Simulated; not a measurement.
Ni: response to strain

Consider Ni in the fcc (Cu type) structure (space group Fm-3m, No. 225; a = 3.5206 Å; ferromagnetic; relaxed with 0.1 eV smearing). Axes: x, y, z lie along the cube axes.

Strains are applied to the cell and any free atomic positions relax; under biaxial strain the out-of-plane vector relaxes too.

Calculations: PBE (plane waves to 420 eV, PAW, spin-orbit coupling left out).

Candidates:
(a) isotropic strain +1.14 %
(b) biaxial strain −4.60 %, plane normal [110], relaxed out of plane
(c) biaxial strain +0.90 %, plane normal [001], relaxed out of plane
(d) biaxial strain −4.53 %, plane normal [110], relaxed out of plane

Notes on the quantities. energy relative to the base: free energy F.

Task: Order them by energy relative to the base, highest first.

Result: (b) biaxial strain −4.60 %, plane normal [110], relaxed out of plane (+57 meV/atom), (d) biaxial strain −4.53 %, plane normal [110], relaxed out of plane (+56 meV/atom), (a) isotropic strain +1.14 % (+7.5 meV/atom), (c) biaxial strain +0.90 %, plane normal [001], relaxed out of plane (+1.3 meV/atom)

Other magnetic orders, which the real material may have, were not ruled out. Stability against distortions was not tested.

The program is a code for electronic structure.
